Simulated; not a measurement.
Base system: MgO in the rock salt structure (space group Fm-3m, No. 225; a = 4.2141 Å). Axes: x, y, z lie along the cube axes.

All numbers come from PBEsol (PAW, scalar-relativistic without spin-orbit coupling).

Strains are applied to the cell and any free atomic positions relax; under biaxial strain the out-of-plane vector relaxes too.

One change was made to it. Results:

| quantity | base | after |
|---|---|---|
| gap character | direct at Γ | direct at Γ |
| band gap | 4.62 eV | 4.70 eV |
| shortest interatomic distance | 2.107 Å | 2.088 Å |

Q: Name the change that was made.
(A) uniaxial strain ε_xx = −0.91 %
(B) strain tensor (xx, yy, zz, yz, xz, xy) = (+0.91, −0.65, −0.08, −0.46, −0.80, +0.35) %
(C) biaxial strain −1.14 %, plane normal [111], relaxed out of plane
(D) tensor shear ε_xy = +2.50 %

A: A, uniaxial strain ε_xx = −0.91 %. For comparison, the band gap in the other runs: strain tensor (xx, yy, zz, yz, xz, xy) = (+0.91, −0.65, −0.08, −0.46, −0.80, +0.35) % gives 4.53 eV; biaxial strain −1.14 %, plane normal [111], relaxed out of plane gives 4.76 eV; tensor shear ε_xy = +2.50 % gives 4.40 eV.

Stability against distortions was not tested. The base started in P3_121 and relaxed to Fm-3m at this level. k-point labels follow each cell's own Brillouin zone.
